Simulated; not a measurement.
The reference is MoTe2 in the 2H-MoS2 type structure (space group P6_3/mmc, No. 194; a = 3.497 Å, c = 13.697 Å; layered, stacked along the Cartesian z axis).

Levels (PAW, earlier PAW set): PBE-D3(BJ) (420 eV, scalar-relativistic without spin-orbit coupling); HSE06 (420 eV, no spin-orbit coupling).

Its gap is 0.60 eV with PBE-D3(BJ) and 0.98 eV with HSE06.

It is then changed as follows: a free-standing slab of 2 layers (6 atoms, 3 a layer) is cut normal to the stacking axis, with 15 Å of vacuum and the in-plane cell relaxed.

With PBE-D3(BJ) the gap becomes 0.83 eV.

If the HSE06 correction stayed the same, what would the HSE06 gap be, and what does the HSE06 run give?

A rigid correction of +0.38 eV gives 1.21 eV. The HSE06 run gives 1.25 eV, so the correction itself changes by +0.04 eV.

Single points use the geometry relaxed with PBE-D3(BJ). HSE06 was sampled on its mesh, a few special points and the semilocal edge points, so its gap is an upper bound. With Te present, leaving out spin-orbit coupling can change the band edges. Whether these cells are dynamically stable was not tested. The program warned that a D3 coordination switch lies within reach, so dispersion energies are less smooth here.
